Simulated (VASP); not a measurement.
CdF2: stress against strain

CdF2 (fluorite, Fm-3m, 13.810 Å³/atom and stress up to 0.23 GPa in the relaxed cell, cube axes along x, y and z) under an equal strain ε along x and y, with z held. PBE in VASP (plane waves, PAW), 600 eV, 10×10×10 Γ-centred mesh, Gaussian smearing 0.05 eV; ions are relaxed, or left where forces stay under 0.02 eV/Å, within the symmetry of each cell. Against the start cell, which lies near the measured one, the relaxed cell differs by 5.8 % in volume; the values below rest on it. Stress is positive for a compressed cell.

Here s stands for strain and y for stress xx.

| strain (%) | stress xx (GPa) |
|---|---|
| -1.50 | 3.35 |
| -1.00 | 2.10 |
| -0.50 | 0.91 |
| 0.00 | -0.23 |
| 0.50 | -1.31 |
| 1.00 | -2.35 |
| 1.50 | -3.34 |
| 3.00 | ? |

Task: Using a straight line, estimate the missing y at s = 3.00 from the other rows, showing the fit.

Result: Means: s 0, y -0.124. About the means, the sum of products is -15.595 and the sum of squares of s is 7.0000; the slope is their ratio. Least squares gives y = -0.124 - 2.2279·s. Residuals (row less fit): 0.132, -0.004, -0.080, -0.106, -0.072, 0.002, 0.126; standard error 0.106 (degrees of freedom: 5). The slope gives the elastic constants C11 + C12 = 223 ± 4 GPa (± standard error of the fit, which holds the terms cut off). At the withheld row, y = -0.124 - 2.2279 × 3.0 = -6.808 GPa. The calculation gives -6.03 GPa, 0.778 GPa above the prediction (8.3 % of the range of y in the table). The row lies outside the fitted rows, so this is an extrapolation. From the scatter of the fitted rows alone, a prediction at this place has a standard error of 0.165 GPa, so the miss is 4.7 times that.

A polynomial of degree 2 through the 12 other runs of the series gives -5.98 there, so most of the miss is curvature that the fit leaves out. Rows are the converged runs of the series near zero and its far end, less any whose ions stayed unrelaxed beside relaxed ones; series whose fitted rows scatter by over a few per cent of the range, as at a crossing or softening among them, aren't shown in this form. Most that stay on the fit to the last digits aren't either.
